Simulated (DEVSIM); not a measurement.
Structure: illuminated InP p-on-n cell, one wavelength, at 400 K.

| layer (left to right) | material | thickness (μm) | Nd (cm⁻³) | Na (cm⁻³) | τn (s) | τp (s) | absorption coefficient (cm⁻¹) |
|---|---|---|---|---|---|---|---|
| 1 | InP | 0.320 | - | 6.2e17 | 2.6e-10 | 2.6e-11 | 48000 |
| 2 | InP | 2.60 | 1.1e17 | - | 6.3e-10 | 6.3e-10 | 48000 |

Left contact: ohmic, minority electron recombination velocity 6000 cm/s. Right contact: ohmic, minority hole recombination velocity 30000 cm/s. Voltage is applied to the left contact. Recombination: SRH at mid-gap, radiative, Auger. Light enters at the left, 1.9e17 photons cm⁻² s⁻¹, one pass, no reflection. Mobility is μmin + (μ − μmin)/(1 + (N/Nref)^α).

This is a model device: material constants are rounded textbook-type values typed into the input, and sizes, dopings and lifetimes were drawn at random. Values at 300 K; Nc and Nv go as T^1.5, mobilities as T to minus their exponent, the gap by Varshni's rule with the affinity fixed.

```csv
parameter,InP
gap (eV),1.344
affinity (eV),4.38
permittivity,12.5
Nc (cm⁻³),5.7e17
Nv (cm⁻³),1.1e19
μn (cm²/Vs),5200
μp (cm²/Vs),170
"μn,min",400
"μp,min",10
"Nref,n",3e17
"Nref,p",4.9e17
αn,0.47
αp,0.62
T exponent of μn,2
T exponent of μp,2
B (cm³/s),1.2e-10
Cn (cm⁶/s),9e-31
Cp (cm⁶/s),9e-31
Varshni α (eV/K),0.000363
Varshni β (K),162
```

Simulated with DEVSIM: 1D drift-diffusion, Boltzmann statistics, complete ionisation; no tunnelling, impact ionisation, image-force lowering or self-heating.

Tabulate band edges, carrier densities and field at 1.0 V on the left contact, in the dark.

Energies count from the Fermi level of the right contact; mesh points crowd at the junctions.

```tsv
x (μm)	Ec (eV)	Ev (eV)	n (cm⁻³)	p (cm⁻³)	field (V/cm)
0.000	0.197	-1.114	2.6e15	6.2e17	260
0.01613	0.198	-1.114	2.6e15	6.2e17	57
0.04386	0.198	-1.114	2.6e15	6.2e17	39
0.08486	0.198	-1.113	2.6e15	6.2e17	38
0.1786	0.198	-1.113	2.6e15	6.2e17	35
0.2437	0.198	-1.113	2.6e15	6.2e17	32
0.2816	0.198	-1.113	2.6e15	6.2e17	-150
0.3126	0.183	-1.128	4.2e15	4.0e17	-23000
0.3279	0.119	-1.193	2.7e16	6.1e16	-34000
0.3500	0.078	-1.234	8.9e16	1.8e16	-8100
0.3910	0.067	-1.244	1.2e17	1.2e16	-330
0.4919	0.067	-1.244	1.2e17	9.4e15	67
0.6261	0.068	-1.243	1.2e17	6.8e15	52
0.8747	0.069	-1.242	1.1e17	3.7e15	33
1.486	0.070	-1.241	1.1e17	8.1e14	12
2.057	0.071	-1.240	1.1e17	1.9e14	≈ 0
2.438	0.071	-1.240	1.1e17	7.5e13	≈ 0
2.644	0.071	-1.240	1.1e17	4.7e13	≈ 0
2.798	0.071	-1.240	1.1e17	3.5e13	≈ 0
2.861	0.072	-1.240	1.1e17	3.1e13	≈ 0
2.895	0.072	-1.240	1.1e17	3.0e13	≈ 0
2.920	0.072	-1.240	1.1e17	2.9e13	12
```
